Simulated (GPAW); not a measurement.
GPAW run on GeO2 (P4_2/mnm, 6 atoms in the cell): self-consistent single point.

Computed with PBEsol, GPAW PAW datasets PBEsol (made by gpaw-setup) (plane waves; GPAW).

```
GeO2
1.0
    4.38948     0.00000     0.00000
    0.00000     4.38948     0.00000
    0.00000     0.00000     2.86155
Ge O
2 4
Cartesian
  2.19474   2.19474   1.43078
  0.00000   0.00000   0.00000
  3.04731   3.04731   0.00000
  1.34217   1.34217   0.00000
  3.53691   0.85257   1.43078
  0.85257   3.53691   1.43078
```

Reference input (self-consistent single point, DFT PBE, plane waves, GPAW PAW datasets PBE (gpaw-data 1.0.1)): mode = pw; ecut = 950 eV; xc = PBE; kpts = 7 7 10; mesh shift (steps) = 0 0 0; occupations.name = fermi-dirac; occupations.width = 0.05 eV; nbands = -8; convergence.bands = -6; symmetry.symmorphic = false; symmetry.tolerance = 0.0005; maxiter = 100. This run's input differs from it in these lines:

```diff
@@ -17,3 +17,3 @@
 calc = GPAW(mode={'name': 'pw', 'ecut': 950},
-            xc='PBE',
+            xc='PBEsol',
             kpts={'size': (7, 7, 10), 'gamma': True},
```

Its files differ too (potentials: GPAW PAW datasets PBEsol (made by gpaw-setup)).

Output (repeated stretches shortened):

```
     iter     time        total  log10-change:
                         energy   eigst   dens
iter:   1 --:--:--   -47.008820   +0.21
iter:   2 --:--:--   -45.788941   -0.95  -0.76
iter:   3 --:--:--   -42.201393   -0.53  -0.81
iter:   4 --:--:--   -42.288237   -1.01  -1.19
iter:   5 --:--:--   -42.080786   -1.39  -1.37
iter:   6 --:--:--   -42.070294   -2.51  -1.96
iter:   7 --:--:--   -42.073232c  -3.64  -2.20
iter:   8 --:--:--   -42.061838c  -3.13  -2.13
iter:   9 --:--:--   -42.061787c  -4.48  -3.01
iter:  10 --:--:--   -42.061765c  -5.45  -3.17
iter:  11 --:--:--   -42.061736c  -5.45  -3.34
iter:  12 --:--:--   -42.061736c  -6.76  -4.12c
iter:  13 --:--:--   -42.061736c  -8.14c -4.33c
Converged after 13 iterations.

Dipole moment: (-0.000000, 0.000000, 0.000000) |e|*Ang

Energy contributions relative to reference atoms: (reference = -122247.387622)

Kinetic:        +66.768394
Potential:      -57.910471
External:        +0.000000
XC:             -51.956440
Entropy (-ST):   -0.000000
Local:           +1.036782
SIC:             +0.000000
--------------------------
Free energy:    -42.061736
Extrapolated:   -42.061736

Showing only first 2 kpts
 Kpt  Band  Eigenvalues  Occupancy
  0    14      6.65304    2.00000
  0    15      7.47872    2.00000
  0    16      9.34851    0.00000
  0    17     13.26924    0.00000

  1    14      6.62900    2.00000
  1    15      7.37143    2.00000
  1    16     10.04217    0.00000
  1    17     13.70419    0.00000

Fermi level: 8.46799

Gap: 1.870 eV
Transition (v -> c):
   [... lines left out ...]
  0 Ge   -0.00000    0.00000    0.00000
  1 Ge   -0.00000    0.00000    0.00000
  2 O     0.08883    0.08883    0.00000
  3 O    -0.08883   -0.08883    0.00000
  4 O    -0.08883    0.08883    0.00000
  5 O     0.08883   -0.08883    0.00000

Stress tensor:
    -0.049470     0.000000     0.000000
     0.000000    -0.049470     0.000000
     0.000000     0.000000    -0.065827
Stress (GPa, Voigt): [ -7.926   -7.926  -10.5467   0.       0.       0.    ]
```

The run converged in 13 iterations. GPAW prints stress with tension positive. Against the reference run the largest force goes from 0.181 to 0.126 eV/Å and the gap on the mesh goes from 1.931 to 1.870 eV.

At such cutoffs GPAW's stress carries a finite-basis (Pulay) error, which enters relaxed cells too; its log prints stress with tension positive.

The starting cell comes from a database of computed structures (which also holds hypothetical and non-ambient phases and stackings), without a prior relaxation at this level. Its lattice was rescaled by a random factor within 2.5 % of one.

Cost on one core of a shared machine: roughly 50 s.
